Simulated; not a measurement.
Step 3 of the relaxation of S interstitial in fcc Pt, charge 0: positions (Å) and forces (eV/Å). Calculation: PBE, PAW (plane waves to 420 eV). 6×6×6 shifted k-points, no spin polarisation. The relaxation began from host sites. No random moves were made, so the site's symmetry is held. Other starts of this defect can end lower.

```
33
Lattice="7.9400 0.0000 0.0000 0.0000 7.9400 0.0000 0.0000 0.0000 7.9400" Properties=species:S:1:pos:R:3:forces:R:3 pbc="T T T"
Pt    -0.0073    -0.0073    -0.0156    0.1075    0.1075    0.0242
Pt    -0.1888     2.1738     1.7962   -1.1690    1.1690   -1.1690
Pt     2.1738    -0.1888     1.7962    1.1690   -1.1690   -1.1690
Pt     1.9923     1.9923    -0.0156   -0.1075   -0.1075    0.0242
Pt    -0.1888    -0.1888     4.1588   -1.1690   -1.1690    1.1690
Pt    -0.0073     1.9923     5.9706    0.1075   -0.1075   -0.0242
Pt     1.9923    -0.0073     5.9706   -0.1075    0.1075   -0.0242
Pt     2.1738     2.1738     4.1588    1.1690    1.1690    1.1690
Pt    -0.0221     4.0473    -0.0773   -0.1179   -0.7581    0.7581
Pt    -0.0073     5.9394     1.9777    0.1075    0.0242    0.1075
Pt     1.9923     3.9856     1.9777   -0.1075   -0.0242    0.1075
Pt     2.0071     5.8777    -0.0773    0.1179    0.7581    0.7581
Pt    -0.0073     3.9856     3.9773    0.1075   -0.0242   -0.1075
Pt    -0.0221     5.8777     6.0323   -0.1179    0.7581   -0.7581
Pt     2.0071     4.0473     6.0323    0.1179   -0.7581   -0.7581
Pt     1.9923     5.9394     3.9773   -0.1075    0.0242   -0.1075
Pt     4.0473    -0.0221    -0.0773   -0.7581   -0.1179    0.7581
Pt     3.9856     1.9923     1.9777   -0.0242   -0.1075    0.1075
Pt     5.9394    -0.0073     1.9777    0.0242    0.1075    0.1075
Pt     5.8777     2.0071    -0.0773    0.7581    0.1179    0.7581
Pt     3.9856    -0.0073     3.9773   -0.0242    0.1075   -0.1075
Pt     4.0473     2.0071     6.0323   -0.7581    0.1179   -0.7581
Pt     5.8777    -0.0221     6.0323    0.7581   -0.1179   -0.7581
Pt     5.9394     1.9923     3.9773    0.0242   -0.1075   -0.1075
Pt     3.9709     3.9709    -0.0009   -0.0613   -0.0613    0.0613
Pt     4.0473     5.8777     1.9629   -0.7581    0.7581   -0.1179
Pt     5.8777     4.0473     1.9629    0.7581   -0.7581   -0.1179
Pt     5.9541     5.9541    -0.0009    0.0613    0.0613    0.0613
Pt     4.0473     4.0473     3.9921   -0.7581   -0.7581    0.1179
Pt     3.9709     5.9541     5.9559   -0.0613    0.0613   -0.0613
Pt     5.9541     3.9709     5.9559    0.0613   -0.0613   -0.0613
Pt     5.8777     5.8777     3.9921    0.7581    0.7581    0.1179
S      0.9925     0.9925     2.9775    0.0000    0.0000    0.0000
```

The cell's energy here lies 0.36 eV above the relaxed end, reached after 5 steps.
